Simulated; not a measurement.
**MnAlGe, pressure series**

Consider MnAlGe (space group P4/nmm, No. 129; ferromagnetic).

```xyz
6
Lattice="3.8495 0.0000 0.0000 0.0000 3.8495 0.0000 0.0000 0.0000 5.8215" Properties=species:S:1:pos:R:3 pbc="T T T"
Mn     1.9248     1.9248     0.0000
Mn     0.0000     0.0000     0.0000
Al     0.0000     1.9248     4.1124
Al     1.9248     0.0000     1.7091
Ge     1.9248     0.0000     4.2285
Ge     0.0000     1.9248     1.5930
```

Cell and atoms are relaxed at each pressure.

The values are results of PBEsol (plane waves to 420 eV, PAW, without spin-orbit coupling), not measurements.

```
pressure (GPa)  volume per atom (Å³/atom)
--------------  -------------------------
-2                                 14.598
-1                                 14.486
0                                  14.378
0.3                                14.347
0.7                                14.306
1.5                                14.225
3                                  14.079
7.5                                     ?
10                                 13.492
```

Problem. Fit the third-order Birch–Murnaghan form P(V) = (3B₀/2)[(V₀/V)^(7/3) − (V₀/V)^(5/3)]·[1 + (3/4)(B₀′ − 4)((V₀/V)^(2/3) − 1)] (squares taken in P) to the rows shown and predict the withheld row.

Solution. Least squares on the printed values gives V₀ = 14.378 Å³/atom, B₀ = 136 GPa, B₀′ = 4.5; this predicts 13.687 Å³/atom, and the run gives 13.687 Å³/atom, in agreement.

The magnetic state is the one reached from the starting moments; the real material's order can differ, and small cells can't hold many antiferromagnetic ones. Load acts through the strain it causes; cell and atoms are relaxed under it. Stability against distortions was not tested. No other phases were tried under pressure.

The program is a quantum-chemistry and plane-wave code.
